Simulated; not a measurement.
**CuAu, pressure series**

Start from CuAu (space group P4/mmm, No. 123).

```xyz
2
Lattice="2.8815 0.0000 0.0000 0.0000 2.8815 0.0000 0.0000 0.0000 3.6148" Properties=species:S:1:pos:R:3 pbc="T T T"
Cu     0.0000     0.0000     0.0000
Au     1.4408     1.4408     1.8074
```

Cell and atoms are relaxed at each pressure.

All numbers come from PBE/PAW, scalar-relativistic without spin-orbit coupling.

Notes on the quantities. enthalpy: H = E + PV relative to the base's energy. c/a ratio: from a 16×16×13 k-mesh, and sensitive to it. On a 12×12×9 mesh the base relaxes to a = 2.890 Å and c = 3.593 Å. Small steps between neighbouring rows, such as the rise from the base to 0.9 GPa, are therefore within numerical scatter; the fall over the whole range is the trend to read.

```csv
change,lattice parameter a,enthalpy,c/a ratio
base,2.882 Å,–,1.254
pressure −2 GPa,2.893 Å,-0.19 eV/atom,1.259
pressure −1 GPa,2.887 Å,-0.09 eV/atom,1.257
pressure 0.9 GPa,2.875 Å,+0.08 eV/atom,1.255
pressure 2.1 GPa,2.870 Å,+0.20 eV/atom,1.252
pressure 4.5 GPa,2.858 Å,+0.42 eV/atom,1.248
pressure 9 GPa,2.837 Å,+0.82 eV/atom,(withheld)
pressure 15 GPa,2.814 Å,+1.34 eV/atom,(withheld)
pressure 22.5 GPa,2.791 Å,+1.98 eV/atom,(withheld)
pressure 30 GPa,2.772 Å,+2.59 eV/atom,1.219
```

**Question.** Complete the table.

**Answer.** 
- pressure 9 GPa, c/a ratio: 1.243
- pressure 15 GPa, c/a ratio: 1.237
- pressure 22.5 GPa, c/a ratio: 1.228

Load acts through the strain it causes; cell and atoms are relaxed under it. Stability against distortions was not tested. No other phases were tried under pressure. All final runs are without spin polarisation.
